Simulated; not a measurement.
## 2 layers of PtTe2, started at parallel, no shift (PtTe2 octahedral (1T); facing atoms over hollows or bridges)

Methods: PBE+D3(BJ) (plane waves to 420 eV, PAW); PBE (plane waves to 420 eV, PAW); r2SCAN (plane waves to 500 eV, PAW). Geometries and values that name no level are of the first. No spin–orbit coupling; with elements this heavy it can move edges by tenths of an eV. Its k-point mesh 12×12×1, Fermi–Dirac width 0.05 eV. A dipole correction is on.

* **gap between facing atomic planes**: 2.45 Å
* **step of the vacuum level across the stack (top less bottom)**: 0.00 eV
* **interaction energy of the frozen layers**: -45.8 meV/Å²
* **interaction energy without the D3 term at this geometry**: +1.3 meV/Å²
* **interaction energy at r2SCAN, without a dispersion term, at this geometry**: -0.5 meV/Å²
* **spacing and interaction energy when relaxed at plain PBE (a flat surface, so the spacing is loose)**: 2.8 Å and -1.4 meV/Å²
* **work functions of the lower and upper faces**: 4.26 and 4.26 eV

```xyz
6
Lattice="3.9735 0.0000 0.0000 -1.9867 3.4411 0.0000 0.0000 0.0000 26.6600" Properties=species:S:1:pos:R:3 pbc="T T T"
Te     1.9867     1.1470     9.2955
Pt     0.0000     0.0000    10.7296
Te     0.0000     2.2941    12.1046
Te     1.9867     1.1470    14.5554
Pt     0.0000     0.0000    15.9304
Te     0.0000     2.2941    17.3645
```
